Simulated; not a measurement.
Start from a 12-atom supercell of Pd in the fcc (Cu type) structure (space group Fm-3m, No. 225; a = 3.9426 Å) at its relaxed geometry.

(Cell as relaxed with PBE.)

Levels (PAW, earlier PAW set): PBE (420 eV, without spin-orbit coupling); r2SCAN (500 eV, no spin-orbit coupling).

Each level relaxes its own structure.

Modification: one Pd atom is replaced by Ni, atoms relaxed at fixed cell, starting from a slightly rattled geometry.

```csv
quantity,PBE,r2SCAN
pressure,-2.9 GPa,-2.5 GPa
largest displacement of a host atom from its site in the perfect cell,0.04 Å,0.04 Å
```

PBE's pressure lies 0.4 GPa below r2SCAN's; the two agree on the largest displacement of a host atom from its site in the perfect cell. Neither level is exact; r2SCAN is the comparison here, not a measurement.

The magnetic state is the one reached from the starting moments; the real material's order can differ, and small cells can't hold many antiferromagnetic ones. In so small a cell the defect repeats every few ångströms: this is an ordered compound, not a dilute defect. Spin-polarised in the final run: PBE Ni on a Pd site and r2SCAN Ni on a Pd site; the other runs are not. Pd has a high density of states at the Fermi level and may be magnetic at this level.
